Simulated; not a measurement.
Molecular dynamics of SiGe, 1620 K

System: composition SiGe, cell Si32Ge32, first heated far above this temperature, then brought to it, at a temperature that wasn't checked against the liquidus, so perhaps supercooled [in the run: it was liquid; mean temperature 1596 K (target 1620 K); density 3.86 g/cm³].

These are PBE (plane waves, PAW) values and carry that method's errors.

| Item | Value |
|---|---|
| number of atoms | 64 |
| time step | 2.0 fs; target pressure 0 GPa |
| sampled time | 7.2 ps (NVE); in preparation the cell's shape was held |
| plane-wave cutoff | 420 eV |
| k-points | one point, (1/4, 1/4, 1/4) |
| Fermi-Dirac width | 0.140 eV |
| spin | not polarised; no spin-orbit coupling |

```yaml
mean_temperature: 1596 ± 10 K
mean_pressure: -0.17 ± 0.05 GPa
volume_per_atom: 21.7 Å³
density: 3.86 g/cm³
first peak of g(Ge-Ge): 2.68 Å, height 1.8
first minimum of g(Ge-Ge): near 3.9 Å
first peak of g(Ge-Si): 2.54 Å, height 1.9
first minimum of g(Ge-Si): near 3.5 Å
first peak of g(Si-Si): 2.43 Å, height 2.9
first minimum of g(Si-Si): near 3.3 Å
coordination of Ge (bonds up to Ge-Ge 3.94, Ge-Si 3.46 Å): 9.1 (9-fold 26 %, 10-fold 23 %, 8-fold 22 %)
coordination of Si (bonds up to Ge-Si 3.46, Si-Si 3.30 Å): 7.1 (7-fold 32 %, 8-fold 24 %, 6-fold 21 %)
Ge-Si-Si angle: mean 99°, spread 32°, most frequent near 86°
Si-Si-Si angle: mean 97°, spread 33°, most frequent near 56°
Ge-Si-Ge angle: mean 98°, spread 33°, most frequent near 58°
Ge-Ge-Si angle: mean 97°, spread 34°, most frequent near 94°
state: all species diffuse (liquid)
diffusion coefficient of Ge (no finite-size correction): 21 × 10⁻⁵ cm²/s (± 0.7)
diffusion coefficient of Si (no finite-size correction): 23 × 10⁻⁵ cm²/s (± 2)
mean frequency of the velocity spectrum (diffusive motion included, so not a phonon frequency): 3.7 THz
```

Preparation at the same level, by Langevin dynamics: ease 0.15 ps at 1275 K; melt 0.83 ps at 2550 K, volume free at 4 GPa; cool 0.28 ps from 2550 to 1724 K (2900 K/ps); cool 0.68 ps from 1724 to 1620 K (150 K/ps), volume free; settle 1.70 ps at 1620 K, volume free; hold 0.40 ps at 1620 K. The atoms began on random sites. They moved only 3.0 Å² (mean square) in the hot stage, but went on diffusing in the sampled run, so the melt kept mixing. On the run's last frame a denser k-mesh moved the forces by 0.089 eV/Å rms, the static pressure by 0.09 GPa and the free energy by 7 meV/atom, which is about how far such values are converged. Warnings of the run: stress scf threshold loose, symmetry auto disabled.

Averages come from a short run of a small periodic cell.
